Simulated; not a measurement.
## Response to strain in Rh

Base system: Rh in the fcc (Cu type) structure (space group Fm-3m, No. 225; a = 3.8320 Å; relaxed with 0.1 eV smearing). Axes: x, y, z lie along the cube axes.

Strains are applied to the cell and any free atomic positions relax; under stress the whole cell relaxes.

All numbers come from PBE/PAW, no spin-orbit coupling.

Notes on the quantities. energy relative to the base: free energy F.

| change | volume per atom | energy relative to the base | space group |
|---|---|---|---|
| base | 14.07 Å³ | 0 meV/atom | Fm-3m (No. 225) |
| isotropic strain −2.08 % | 13.21 Å³ | (withheld) | Fm-3m (No. 225) |
| uniaxial strain ε_zz = +2.20 % | 14.38 Å³ | (withheld) | I4/mmm (No. 139) |
| uniaxial stress, 0.5 GPa compression along z | 14.06 Å³ | 0.0 meV/atom | I4/mmm (No. 139) |

Q: Some entries are withheld; estimate them.

A: 
- isotropic strain −2.08 %, energy relative to the base: +48 meV/atom
- uniaxial strain ε_zz = +2.20 %, energy relative to the base: +8.2 meV/atom

Beyond what the load breaks, stability against distortions was not tested. All final runs are without spin polarisation. Rh lies near a magnetic instability that expansion can trigger; it was not tested.
